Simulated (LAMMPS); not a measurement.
Chemical order in Al (fcc) with 90 % of Al sites Cu, bulk, by atom swaps with MD.

Model: classical MD, pair style eam/alloy, file AlCu.eam.alloy (LAMMPS).

```tsv
T (K)	Warren-Cowley parameter Al-Cu, first shell (negative: neighbours more often than at random; error set to 0.002 at least)	energy change
390	-0.080 ± 0.003	-5 meV/atom
660	-0.069 ± 0.002	-3 meV/atom
920	-0.056 ± 0.002	-3 meV/atom
```

Uncertainties are statistical and leave out the potential's own error.
